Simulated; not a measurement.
The parent structure is La3Ni2O7 (space group I4/mmm, No. 139; a = 3.792 Å, c = 20.015 Å; non-magnetic; the untilted tetragonal structure, known from high pressure; at ambient pressure the real compound is orthorhombic, with tilted octahedra).

Computed with PBEsol (plane waves to 420 eV, PAW, spin-orbit coupling left out).

One change was made to it. Results:

The shortest interatomic distance falls by 0.016 Å to 1.880 Å; the density rises by 0.19 g/cm³, from 7.46 g/cm³ to 7.65 g/cm³.

Q: Name the change that was made.
A. pressure 0.3 GPa
B. pressure 1.5 GPa
C. pressure 0.7 GPa
D. pressure 5 GPa

A: D, pressure 5 GPa. For comparison, the shortest interatomic distance in the other runs: pressure 0.7 GPa gives 1.894 Å; pressure 0.3 GPa gives 1.895 Å; pressure 1.5 GPa gives 1.891 Å.

Load acts through the strain it causes; cell and atoms are relaxed under it. No phonon test of stability was made. No other phases were tried under pressure. Starting moments died away, wholly or in part, for the base; another magnetic solution may exist. No Hubbard U is applied and the magnetic state is the run's own (La3Ni2O7 not spin-polarised; La3Ni2O7 non-magnetic); small cells can't hold the antiferromagnetic order that many such compounds have, so gaps and moments can be off. The final runs are not spin-polarised. An odd electron count without spin: La3Ni2O7.

The program is an electronic-structure code.
